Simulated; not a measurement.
Take ScAl$_{3}$ in the Cu3Au type structure (space group Pm-3m, No. 221; relaxed with 0.1 eV smearing) as the base.

```
CELL_PARAMETERS angstrom
      4.10667     0.00000     0.00000
      0.00000     4.10667     0.00000
      0.00000     0.00000     4.10667
ATOMIC_POSITIONS crystal
  Sc 0.00000 0.00000 0.00000
  Al 0.00000 0.50000 0.50000
  Al 0.50000 0.00000 0.50000
  Al 0.50000 0.50000 0.00000
```

Cartesian axes are those of the cell as printed.

Level of theory: DFT with PBE, PAW potentials and a 420 eV plane-wave cutoff, no spin-orbit coupling.

Strains are applied to the cell and any free atomic positions relax.

One change was made to it. Results:

The energy rises by 4.2 meV/atom; the shortest interatomic distance decreases by 0.0485 Å to 2.855 Å.

**Question.** Which of these changes matches the shifts?
A. tensor shear ε_xy = +1.67 %
B. tensor shear ε_xy = +0.33 %
C. tensor shear ε_xy = +2.00 %

**Answer.** A, tensor shear ε_xy = +1.67 %. For comparison, the energy relative to the base in the other runs: tensor shear ε_xy = +0.33 % gives +0.2 meV/atom; tensor shear ε_xy = +2.00 % gives +6.1 meV/atom.

Whether these cells are dynamically stable was not tested. All final runs are without spin polarisation.
